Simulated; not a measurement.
## What 7 layers does to Mg

Base system: Mg in the hcp (Mg type) structure (space group P6_3/mmc, No. 194; a = 3.175 Å, c = 5.185 Å). Axes: x lies along a and z along c of the hexagonal cell.

It is then changed as follows: a free-standing slab of 7 layers (7 atoms, 1 a layer) is cut normal to the z axis, with 15 Å of vacuum and the in-plane cell held at bulk.

Computed with DFT with r2SCAN, PAW potentials and a 500 eV plane-wave cutoff, scalar-relativistic without spin-orbit coupling, earlier PAW set. Settings: 17×17×1 k-points, 0.05 eV Fermi–Dirac smearing, for the changed cell.

| quantity | base | changed | shift |
|---|---|---|---|
| layer's space group (with vacuum) | – | P-6m2 (No. 187) | – |
| band gap | zero | zero | – |
| excess energy per area of both faces (slab less bulk energy over the cell's area: twice a surface energy) (uncertain by up to 0.1 J/m²) | – | 1.2 J/m² | – |
| thickness between the outermost nuclei | – | 15.55 Å | – |
| change of the spacing d12 from its bulk value of 2.592 Å | – | +0.5 % | – |

Final structure:

```xyz
7
Lattice="3.1745 0.0000 0.0000 1.5873 2.7492 0.0000 0.0000 0.0000 30.5549" Properties=species:S:1:pos:R:3 pbc="T T T"
Mg     3.1745     1.8328     7.5030
Mg     1.5873     0.9164    10.1074
Mg     3.1745     1.8328    12.6957
Mg     1.5873     0.9164    15.2774
Mg     3.1745     1.8328    17.8592
Mg     1.5873     0.9164    20.4475
Mg     3.1745     1.8328    23.0519
```

Cost of the whole job for the changed cell (relaxation, final SCF and bands): very roughly 4 core-minutes.

Slab and bulk use different k-meshes, which limits the precision of the excess energy and of the change of d12. The bulk's c is itself sensitive to the mesh (about 5.13 Å on 12×12×6 k-points, 5.185 Å on the 17×17×9 used here), so the small change of d12 lies within the k-mesh uncertainty and its sign isn't settled. Stability against distortions was not tested.
